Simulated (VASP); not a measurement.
InP: band gap against strain

InP (zinc blende, F-43m, 26.410 Å³/atom and stress up to 0.07 GPa in the relaxed cell, cube axes along x, y and z) under an equal strain ε along x and y, with z held. PBE in VASP (plane waves, PAW), 480 eV, 10×10×10 Γ-centred mesh, Gaussian smearing 0.05 eV; ions are relaxed, or left where forces stay under 0.02 eV/Å, within the symmetry of each cell. Gaps are the smallest on the run's k-mesh, which can miss an edge that lies off it, without spin-orbit coupling; in all rows the valence edge lies at Γ and the conduction edge at Γ. Runs with a gap under 0.1 eV are left out.

Here s stands for strain and Eg for gap.

| strain (%) | gap (eV) |
|---|---|
| 0.00 | 0.449 |
| 0.50 | 0.380 |
| 1.00 | 0.311 |
| 1.50 | 0.243 |
| 2.50 | ? |

Fit Eg of the 4 rows that show it with a straight line. Means: s 0.75000, Eg 0.3458. About the means, the sum of products is -0.17175 and the sum of squares of s is 1.2500; the slope is their ratio. Least squares gives Eg = 0.4488 - 0.13740·s. Residuals (row less fit): 0.0002, -0.0001, -0.0004, 0.0003; standard error 0.0004 (degrees of freedom: 2). Over these rows the gap moves by -13.74 ± 0.03 eV per unit strain.

What does the fit predict for Eg at s = 2.50, and how far is the calculated value from it?

Eg = 0.4488 - 0.13740 × 2.5 = 0.1053 eV. The calculation gives 0.108 eV, 0.0027 eV above the prediction (0.8 % of the range of Eg in the table). The row lies outside the fitted rows, so this is an extrapolation. The scatter of the fitted rows lies at the last printed digit.

A polynomial of degree 2 through the 5 other runs of the series gives 0.108 there, so most of the miss is curvature that the fit leaves out. Spin-orbit coupling is left out, which can shift this property for InP. Rows are the converged runs of the series near zero and its far end; series whose fitted rows scatter by over a few per cent of the range, as at a crossing or softening among them, aren't shown in this form, nor equations of state whose B0' disagrees with the runs' pressures. Most that stay on the fit to the last digits aren't either.
